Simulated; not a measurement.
A junction of LiBr and NaCl (rock salt type) with the (001) plane, the lattice of LiBr, plain interfaces has a valence offset of -1.18 eV and a conduction offset of -0.77 eV (NaCl less LiBr; cell of 6/6 layers).

Plane-wave PAW runs of the program at 420 eV without spin–orbit coupling: superlattices relaxed at PBE give the line-up of the potential, and HSE06 the edges of the strained bulks, on coarser meshes and at the points of PBE's edges. Conduction edges are the lowest valleys, and lattices are PBE's, which mostly lie over measured ones. Materials are held in the type named, stable or not, and perovskites are cubic and untilted by symmetry.

The pair is picked from cases where an offset moves by 0.05 eV or more; larger jumps than 0.2 eV per 1 % of strain, or 0.6 eV, are left out as doubtful line-ups.

Problem. How do they change on going to the lattice of NaCl, all else kept?

Solution. The valence offset moves by -0.21 eV to -1.39 eV, and the conduction offset moves by -0.16 eV to -0.93 eV.
